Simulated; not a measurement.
The reference is Mo in the bcc (W type) structure (space group Im-3m, No. 229; a = 3.1612 Å; relaxed with 0.1 eV smearing). Axes: x, y, z lie along the cube axes.

(Cell as relaxed with PBE.)

Levels (PAW, earlier PAW set): PBE (420 eV, no SOC); r2SCAN (500 eV, no spin-orbit coupling).

Each level relaxes its own structure.

| base | PBE | r2SCAN |
|---|---|---|
| volume per atom | 15.79 Å³ | 15.65 Å³ |
| lattice parameter a | 316.1 pm | 315.1 pm |
| band gap | zero | zero |

The change: tensor shear ε_xz = +0.68 % (engineering shear γ = 0.0136); the atoms relax in the strained cell.

```csv
quantity,PBE,r2SCAN
shortest interatomic distance,272.5 pm,271.7 pm
"stress (xx, yy, zz, yz, xz, xy; compression positive)","(0.0, 0.0, 0.0, 0.0, -1.4, 0.0) GPa","(0.0, 0.0, 0.0, 0.0, -1.4, 0.0) GPa"
energy relative to the base (free energy F),+0.9 meV/atom,+0.9 meV/atom
band gap,zero,zero
```

PBE's shortest interatomic distance lies 0.86 pm above r2SCAN's (0.3 %); the two agree on the stress, energy relative to the base and band gap. Neither level is exact; r2SCAN is the comparison here, not a measurement.

Stability against distortions was not tested. The final runs are not spin-polarised.
